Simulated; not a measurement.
Ru on the 1x1 (0001) surface of hcp Ti, one in a 2x2 cell, energies for each (29.9 Å²). Energies are against an atom of hcp Ru, without zero-point or thermal terms; each row is named by its start. No converged result for: 2 more starts.

All values below come from PBE (plane waves to 420 eV, PAW).

Slab: 17 atoms, 6.8 Å thick at the start under the adsorbate (thin: gaps and levels are the slab's own); k 6x6x1, smearing 0.1 eV, dipole-corrected; 8 atoms held, the rest relaxed; each run with such symmetry as its start has; spin-polarised, no spin-orbit, no U, no dispersion correction.

A negative adsorption energy means that the adsorbate is more stable on the surface than in its reference. Heights count from the host atoms within 0.3 Å of the top one. Moments are the whole cell's; most of each sits on the held Ti atoms of the bare bottom face, not on Ru.

```tsv
starting site	E_ads (eV)	height (Å)	nearest host atom (Å)	bonded to	Δ work function (eV)	lateral drift (Å)	moment (μB)
hollow Ti-Ti-Ti	-0.25	1.63	Ti 2.34	3 Ti	-0.15	0.0	0.9
hollow Ti-Ti-Ti over Ti at depth 2.2 Å	-0.11	1.64	Ti 2.37	3 Ti	-0.18	0.0	1.2
```
